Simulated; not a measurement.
Starting geometry of a relaxation of a model of amorphous silicon (Si64), as a machine-learned potential (CHGNet) left it. It is a model cell: composition and starting density were chosen by hand, and all elements were melted together.

```xyz
64
Lattice="10.9345 0.0000 0.0000 0.0000 10.9345 0.0000 0.0000 0.0000 10.9345" Properties=species:S:1:pos:R:3 pbc="T T T"
Si     2.5347    10.7101     8.6168
Si     5.1977     5.2336     0.3407
Si    10.2875     6.9590     9.3813
Si     8.7338    10.5560     5.3538
Si     5.6993     1.6272     9.7835
Si     5.6151     2.1401     1.2125
Si     6.9718     3.0285     5.4309
Si     3.6461     1.8596     4.2332
Si     3.2628    10.2350     1.5486
Si    10.8493     1.5566     0.2294
Si     5.2063     7.8293     7.0029
Si     2.5231     9.2614    10.4871
Si     8.6253     8.5100     6.4146
Si     5.2561     9.0870     3.8227
Si     7.2145     0.7403     2.1471
Si     4.8487     0.0566     5.1461
Si     7.9706     7.0347     9.7204
Si     7.0900     8.6035     8.1535
Si     6.5114     5.2180     9.3480
Si     4.6763     3.5903     5.5434
Si     0.3356     3.8224     4.6571
Si     7.6506     8.0389     0.9313
Si     3.0332     8.6667     3.2758
Si     5.6625     9.8255     1.6410
Si     3.0194     3.2838     7.2228
Si     7.5712     3.0972     9.2127
Si     6.9429     0.8513     4.5646
Si    10.6418     8.3501     7.5874
Si     9.0897     8.1440     2.7867
Si     3.8268     9.7607     6.8504
Si     7.7929     4.4894     3.7538
Si     0.7243     0.0832     5.1097
Si     3.1067     6.3995     2.6472
Si     2.3534     5.4775     7.8544
Si     0.2176     4.8423     8.8779
Si     4.4534     6.3476     8.6267
Si     9.3553     4.7815     1.2413
Si     3.3580     1.9180     9.1493
Si     9.7308     3.4503    10.2721
Si     9.6681     3.3262     3.0628
Si     3.4305     1.5981     1.9239
Si     6.1243    10.1854     9.6209
Si     9.5537     1.2110     2.1742
Si     1.3620     7.1919     6.4433
Si     8.5720     2.8221     7.0958
Si     4.7024     5.3156     3.9660
Si     7.9405    10.2326     0.1780
Si    10.0143     0.9239     6.7962
Si    10.2040    10.3323    10.4681
Si     6.0000     4.2170     2.2610
Si     2.1358     9.1348     5.3731
Si     1.0183     5.6464     3.2812
Si     2.1065     2.4882     0.1882
Si     5.9375     7.1161     4.8818
Si     0.1857    10.5124     8.3350
Si     5.3914     7.4039     1.1812
Si    10.1100    10.2594     3.4629
Si     4.5508     8.2592    10.1023
Si    10.1916     4.4628     6.7486
Si     1.7392     2.1698     5.4722
Si     0.4455     8.2500     0.0728
Si    10.6097     6.7245     1.7210
Si    10.6074     6.2058     5.1707
Si     8.3154     6.8683     4.6433
```

The numbers are results of PBE, scalar-relativistic without spin-orbit coupling (plane waves to 420 eV, PAW), not measurements. Sampling: one k-point at (1/4, 1/4, 1/4); Fermi-Dirac width 0.05 eV; no spin polarisation. The cell is held.

Bonds are counted up to Si-Si 2.70 Å.

### Question
What does the relaxation do?

### Answer
The energy falls by 49 meV/atom in 25 steps, and the largest force component goes from 0.62 to 0.018 eV/Å. Self-consistency was reached. A later point on a denser mesh shows stress components of up to 2.5 GPa. Mean coordination at one set of cut-offs (metal atoms count anions alone where O, N, F or Cl are present): Si 4.00 to 4.06. A later run seeded with moments lost them.

### Question
Which 6 atoms move most, and how (Å, apart from the cell's own change and a common shift)?

### Answer

```csv
atom,dx,dy,dz
Si37,1.68,-0.43,-0.19
Si52,0.20,0.29,1.29
Si62,0.86,-0.08,-0.13
Si63,-0.54,0.23,0.42
Si29,0.52,-0.21,-0.22
Si33,-0.49,0.13,0.14
```
